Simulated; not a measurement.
# Point defect O vacancy + Gd on the Zr site + Gd on the Zr site in monoclinic ZrO2

Calculation: PBE, PAW (plane waves to 420 eV). A 2×2×2 supercell of 96 sites was used; the energies come from a 2×2×2 shifted sampling of its zone. Sites at the start: the O(1,3-fold) site; Zr 2.06 Å away; Zr 2.17 Å away. Energies of charged states are corrected for periodic images (point charge plus alignment at distant sites). Dielectric constants: PBE linear response of the host. Finite-size and sampling errors can reach tenths of an eV here.  Spin–orbit coupling is left out, and no Hubbard U is applied to the open shells. Each state is the lowest found from its start.

| charge | moment (μB) | point group | largest move off a lattice site (Å) | image correction with alignment (eV) |
|---|---|---|---|---|
| +1† | 13.0 | – | 0.31 | 0.13 |
| 0 | 14.0 | C1 | 0.31 | 0.00 |
| −1 | 13.0 | C1 | 0.19 | -0.02 |

† Not settled in this cell, so no level is given: charge +1: carriers not clearly localised, level within 0.1 eV of a band edge or past it.

Point groups are those of the whole cell at tolerances of 0.03 and 0.1 Å ("near" where only the looser one holds); none is given for unsettled states.

Starting moments that weren't kept: charge +1 began with 7 μB and ended with 13.0; charge 0 began with 6 μB and ended with 14.0; charge −1 began with 7 μB and ended with 13.0.

Transition levels above the valence-band maximum: ε(0/−1) = 3.01 eV. With a charge missing or unsettled, these needn't be thermodynamic levels.

Flagged in the runs: a host whose relaxation on this sampling wasn't shown to rest, a strain field that reaches the edge of the cell.

All states together cost about 7 core-hours (a rough figure).
